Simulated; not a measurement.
Registries of TaS2 on MoSSe (MoSSe trigonal-prismatic (1H); TaS2 trigonal-prismatic (1H); layers strained to one cell); energies are over the lowest registry tried, which need not be among these:

A. antiparallel, shifted by (2/3,1/3); facing atoms over hollows or bridges
B. parallel, shifted by (2/3,1/3); facing atoms over hollows or bridges
C. parallel, no shift; facing S atop Se
D. antiparallel, no shift; facing atoms over hollows or bridges

Values marked by level come from PBE+D3(BJ) (plane waves to 420 eV, PAW); PBE (plane waves to 420 eV, PAW); r2SCAN (plane waves to 500 eV, PAW). Geometries and values that name no level are of the first. No spin–orbit coupling; the runs are not spin-polarised. A dipole correction is on.

Question: Order them by energy over the lowest registry, lowest first.

Answer: B (0.0 meV/Å²), D (1.3 meV/Å²), A (2.3 meV/Å²), C (12.8 meV/Å²)
